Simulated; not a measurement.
Model: Si(100) 2x1 dimer surface, one row of 4 dimers, 5 layers, bottom layer H-capped and fixed, every top atom capped by H; cell 7.7 x 15.3 Å; about 5 Å thick over its heavy atoms, 24 atoms held; the lower dihydride is canted and the layers over it are shifted sideways by a few tenths of an Å, alike in all states. Level of theory: PBE-D3(BJ) (plane waves to 420 eV, PAW). Sampling: 2x1x1 k points. Some slab states, those with an expected open shell, are spin-polarised and the others are not. A thicker slab, a larger cell or a denser mesh can move such energies by a tenth of an eV or more. Energies are static: no zero-point or thermal part. Relaxed states are local minima reached from one prepared geometry each.

One SiH3 a cell is brought to Si(100)-2x1:H. Relaxed result near the molecule:

```
atom    x (Å)  y (Å)   z (Å)
------  -----  -----  ------
Si(5)   8.730  6.390   6.383
Si(7)   4.693  6.390   6.393
H(30)   8.806  4.466   9.003
H(31)   4.602  4.449   9.014
H(60)   4.596  8.304   9.015
H(61)   8.805  8.284   9.000
Si(a0)  7.127  6.410  10.028
H(a1)   6.647  5.186  10.743
H(a2)   6.633  7.647  10.709
H(a3)   6.666  6.391   8.604
```

**Question.** What is the adsorption energy against the free SiH3 and the slab before, and how much of it is dispersion?

**Answer.** -0.32 eV (negative: bound); the D3 term gives -0.34 eV of it, the free SiH3 being spin-polarised. Its closest contact to the surface is Si(a0) to H(61) at 2.72 Å; no covalent or hydrogen bond holds it, so it is physisorbed.

This adsorbed start lies 0.24 eV over the lowest one found with the same atoms.
